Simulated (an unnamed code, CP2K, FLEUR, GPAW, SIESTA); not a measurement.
**Ti3Nb (Amm2, 4 atoms in the cell) computed with different codes at matched settings**

Self-consistent single point.

```yaml
crystal:
  lattice:
    - [9.04699, 0.00000, 0.00000]
    - [0.00000, 1.60600, 2.41039]
    - [0.00000, -1.60600, 2.41039]
  atoms:
    - { symbol: Ti, position: [0.00000, 0.18267, 0.18267] }
    - { symbol: Ti, position: [0.24845, 0.79134, 0.79134] }
    - { symbol: Ti, position: [0.75155, 0.79134, 0.79134] }
    - { symbol: Nb, position: [0.50000, 0.23464, 0.23464] }
```

Shared settings, as the unnamed code writes them: kpoints.mp_grid.grid = 3 10 10; scf.occupations.method = fermi_dirac; scf.occupations.width = 0.1 eV. Potentials and cutoffs stand in the table.

```csv
code,model,pressure (GPa),largest force (eV/Å),cutoff
unnamed code,"PBEsol, PAW files made with PBE",-4.57,0.123,default
CP2K,"PBEsol, GPW, DZVP-MOLOPT-SR-GTH basis, GTH-PBE potentials (GTH_POTENTIALS)",-3.75,0.145,grid 600 Ry
SIESTA,"GGA PBEsol, numerical atomic orbitals DZP, PseudoDojo PBEsol standard norm-conserving potentials (rewritten from UPF to PSML)",-5.46,0.166,grid 400 Ry
GPAW,"PBEsol, GPAW PAW datasets PBEsol (made by gpaw-setup)",-4.45,0.118,850 eV
FLEUR,"PBEsol, all-electron FLAPW (FLEUR), scalar-relativistic valence",–,0.119,Kmax 4.1 1/bohr
```

Size of the force on each atom (eV/Å): Sizes of forces hide their directions.

```json
[
 {"code": "unnamed code", "Ti1": "0.017", "Ti2": "0.072", "Ti3": "0.072", "Nb4": "0.123"},
 {"code": "CP2K", "Ti1": "0.006", "Ti2": "0.099", "Ti3": "0.099", "Nb4": "0.145"},
 {"code": "SIESTA", "Ti1": "0.004", "Ti2": "0.087", "Ti3": "0.087", "Nb4": "0.166"},
 {"code": "GPAW", "Ti1": "0.017", "Ti2": "0.083", "Ti3": "0.083", "Nb4": "0.118"},
 {"code": "FLEUR", "Ti1": "0.020", "Ti2": "0.065", "Ti3": "0.065", "Nb4": "0.119"}
]
```

A dash marks a value that a program does not give, or that is left out as unsure.

On the unnamed code's run: spin polarisation is off.

The spread over the programs that give each value: pressure within 1.71 GPa; largest force within 0.048 eV/Å.

CP2K and SIESTA use small atom-centred bases, whose incompleteness enters pressures, forces and empty levels differently from a plane-wave cutoff. FLEUR treats all electrons, but the usual bases taken here (sphere radii, linearisation, local orbitals, empty states) were not tested for convergence, so the values are no reference for the others. The unnamed code's pressure is given at a fixed set of plane waves, as the other plane-wave codes print theirs.

The starting cell comes from a database of computed structures (which also holds hypothetical and non-ambient phases and stackings), without a prior relaxation at this level.

Left out of this page: Elk (not drawn, or without a comparable value).

Keys are those of the unnamed code.
